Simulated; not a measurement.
## CdO: pressure series

The parent structure is CdO in the rock salt structure (space group Fm-3m, No. 225).

CdO has the cubic space group Fm-3m (No. 225), the rock salt structure, Pearson symbol cF8. Lattice parameters: a = 4.690 Å, b = 4.690 Å, c = 4.690 Å, α = 90.00°, β = 90.00°, γ = 90.00°. O on 4a is surrounded by 6 Cd at 2.345 Å (octahedral). Cd on 4b has 6 O at 2.345 Å (octahedral). (Neighbours: up to the widest gap in distance over summed covalent radii, below 1.35, at either atom; cation-cation and far metal-metal contacts left out.)
(The calculation used a cell of 2 atoms; values per cell refer to that cell.)

Cell and atoms are relaxed at each pressure.

Levels (PAW): PBEsol (420 eV, scalar-relativistic without spin-orbit coupling); r2SCAN (500 eV, no SOC).

Band gaps by level, all at the geometries relaxed with PBEsol:

```
case             PBEsol   r2SCAN
---------------  ------  -------
base               zero        –
pressure 9 GPa     zero  0.24 eV
pressure 18 GPa    zero  0.33 eV
pressure 30 GPa    zero  0.44 eV
pressure 45 GPa    zero  0.56 eV
pressure 60 GPa    zero  0.66 eV
```

Single points use the geometry relaxed with PBEsol. The mesh was chosen for an insulator and is coarse for the gapless case. Load acts through the strain it causes; cell and atoms are relaxed under it. No phonon test of stability was made. No other phases were tried under pressure. The final runs are not spin-polarised. The zero or small gap of CdO can change with the level of theory.
